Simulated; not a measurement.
A bare NiAl wire along [100], square section, 8 atoms a period, stretched and compressed along its axis from its relaxed period of 2.607 Å, atoms relaxed at each length.

Calculation: PBE (plane waves to 420 eV, PAW). Mesh 1×1×22. No spin polarisation, so a magnetic state wasn't tested. Periodic along z alone, with about 11 Å of vacuum beside it. An idealised model, cut from the bulk lattice. It keeps the symmetry and period of its start, so it need not be a minimum against all distortions. Buckling under compression is shut out by symmetry and the short period. Energies are free energies at a Fermi–Dirac width of 0.05 eV, from the unstrained cell.

| strain (%) | energy (meV a period) | axial force (nN) |
|---|---|---|
| -3.0 | +81 | -3.48 |
| -1.5 | +20 | -1.64 |
| 0.0 | 0 | -0.02 |
| +1.5 | +17 | +1.37 |
| +3.0 | +64 | +2.45 |
| +6.0 | +223 | +3.89 |

The slope of the force at zero strain is 100 nN.
